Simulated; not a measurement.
# (Ga,In)P: Ga$_{5}$In$_{3}$P$_{8}$

A 32-atom cell of (Ga,In)P started in the zinc blende structure, site fractions Ga 0.625, In 0.375, short-range order -0.02 in the first shell of the mixed sites (0 is random, a negative value favours unlike neighbours), space group C2 at the end.

The mixing enthalpy is taken against the end members in the zinc blende type, relaxed in the same cell and mesh.

The numbers are results of PBE (plane waves to 420 eV, PAW), not measurements. Spin–orbit coupling is left out; PBE gaps are too small against experiment. Its k-point mesh 3×3×3, Fermi–Dirac width 0.01 eV.

```
Property                                                                                               Result
----------------------------------------------------------  -------------------------------------------------
volume per atom                                                                                      22.83 Å³
Ga–P bonds                                                       2.404 Å on average, from 2.376 to 2.442 (40)
In–P bonds                                                       2.553 Å on average, from 2.528 to 2.581 (24)
mixing enthalpy per site of the mixed sublattice                                                       36 meV
departure of the mean lattice parameter from Vegard's line  under 0.15 %, inside the noise of the relaxations
PBE gap over the mesh and listed points off it                                                        1.00 eV
```

```xyz
32
Lattice="-5.6715 5.6699 5.6763 5.6715 -5.6699 5.6763 5.6754 5.6738 -5.6763" Properties=species:S:1:pos:R:3 pbc="T T T"
Ga     5.7035     2.8808    -2.7773
Ga     5.6650     0.0310     0.0429
Ga     5.6483    -2.8230     2.7783
Ga     2.8097     5.6300    -2.7773
In     0.0205    -0.0233    -0.0018
Ga     2.9131     2.8557    -0.0032
Ga     2.8609    -0.0099     2.7783
Ga     5.6521     2.7967     2.7973
In     2.7646    -2.8596     5.6318
In     0.0731     5.6965    -0.0444
In     0.0280     2.8102     2.8909
Ga     2.8611     5.7141     2.7973
Ga    -0.0753    -0.0187     5.6731
In     2.8172     2.8603     5.6745
In    -2.8617     5.6966     2.8909
Ga    -2.8273     2.8059     5.7191
P      1.3524    -1.2883     4.1926
P      7.0375     1.3245     1.5056
P      1.4853     4.1252    -1.4837
P     -1.5175     1.3391     4.3433
P      1.5832     1.4356     1.3886
P      4.2566     4.2554     1.4240
P      4.2381     1.4130     4.1140
P     -4.2605     4.0540     4.2610
P     -1.4169     4.2534     1.4000
P      1.4757     7.1862     1.5056
P      1.4268     4.4528     4.2610
P      4.2711    -4.2460     4.1140
P      1.2545     1.4014     7.0648
P      4.2566     4.2554    -4.0976
P      4.3552     1.4979    -1.3330
P      4.2546    -1.4165     1.3847
```
